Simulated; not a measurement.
Consider KNbO3 in the cubic perovskite structure (space group Pm-3m, No. 221; a = 3.996 Å).

Perturbation: hydrostatic tension (pressure −2 GPa).

Levels (PAW): r2SCAN (500 eV, spin-orbit coupling left out); HSE06 (420 eV, without spin-orbit coupling).

The geometry is relaxed with r2SCAN.

| Item | Result |
|---|---|
| r2SCAN lowest conduction level above the VBM at special points | Γ 1.92 eV; X 2.03 eV; M 4.53 eV |

Question: How does going to HSE06 change the lowest conduction level above the VBM at special points?

Answer: The lowest conduction level above the VBM at special points becomes Γ 2.80 eV; X 2.92 eV; M 5.64 eV (r2SCAN: Γ 1.92 eV; X 2.03 eV; M 4.53 eV).

Single points use the geometry relaxed with r2SCAN. Their cutoffs differ, which shifts pressures a little. HSE06 gaps are upper bounds (no full band path). The levels and masses belong to the bands next to the band gap. Load acts through the strain it causes; cell and atoms are relaxed under it. Whether these cells are dynamically stable was not tested. Many cubic perovskites are stable only at high temperature; tilts and polar distortions were not tested. This is not the structure that KNbO3 has at room temperature and ambient pressure.
